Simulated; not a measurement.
Start from KMgF₃ in the cubic perovskite structure (space group Pm-3m, No. 221; a = 4.054 Å). Axes: x, y, z lie along the cube axes.

It is then changed as follows: the cell is stretched by 1.20 % along z with no lateral relaxation, atoms relaxed at fixed cell.

Method: PBE, PAW, cutoff 420 eV, no SOC.

Problem. Give the band edges at the high-symmetry points of the new zone, measured from its valence-band maximum.

Solution. 
| point | valence edge (eV) | conduction edge (eV) |
|---|---|---|
| Γ | -0.32 | 6.87 |
| X | -0.49 | 9.75 |
| M | -0.02 | 10.55 |
| Z | -0.50 | 9.70 |
| R | -0.03 | 10.54 |
| A | 0.00 | 10.20 |

The gap is 6.87 eV, indirect, A → Γ.

The cells carry an imposed strain or load. No phonon test of stability was made. k-point labels follow each cell's own Brillouin zone.
